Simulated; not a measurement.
**Point defect O interstitial in zinc-blende BAs**

The numbers are results of PBE, PAW (plane waves to 420 eV), not measurements. A 2×2×2 supercell of 64 sites was used; the energies come from a 2×2×2 shifted sampling of its zone. Site at the start: void with 4As nearest. Charged cells carry a point-charge image correction with potential alignment at far atoms. Dielectric constants: PBE linear response of the host. Host gap at this level: 1.20 eV. These values are not converged in cell size to better than tenths of an eV. PBE underestimates the host's gap, which shifts levels and can delocalise carriers. Spin–orbit coupling is left out. Each state is the lowest found from its start.

The name describes the start; the neighbours show where the added atom ended.

| charge | moment (μB) | largest move off a lattice site (Å) | neighbours of the added atom at the end (Å) | image correction with alignment (eV) |
|---|---|---|---|---|
| +1* | quenched | 0.50 | B 1.38, As 1.74, As 2.42, B 2.54 | – |
| 0 | not spin-polarised | 0.50 | B 1.38, As 1.74, As 2.38, B 2.65, B 2.68 | 0.00 |
| −1 | 1.0 | 0.12 | As 1.98, As 1.99, As 2.06, As 2.30, B 2.38, B 2.39, B 2.39 | 0.10 |
| −2 | not spin-polarised | 0.08 | As 2.05, As 2.05, As 2.05, As 2.05 | 0.53 |

* At this level the carrier isn't localised at the defect: at charge +1 holes occupy the valence band. Such a state is shallow or no state of the defect, and this cell gives it no level.

Starting moments that weren't kept: charge +1 began with 1 μB and ended with 0.0.

Not the lowest form: the same atoms on another site or from another start ended lower, by 1.19 eV at charge −1; by 1.00 eV at charge −2. At charges −1 and −2 the O atom stayed in the void among four As atoms, while at charge 0 it moved to a different site, with short bonds to one B and one As. No level is given between charges 0 and −1, since it would compare two different structures. The level below is that of the O atom held in the void, not of its lowest form.

Transition level above the valence-band maximum: ε(−1/−2) = 0.75 eV.

Flagged in the runs: a strain field that reaches the edge of the cell.
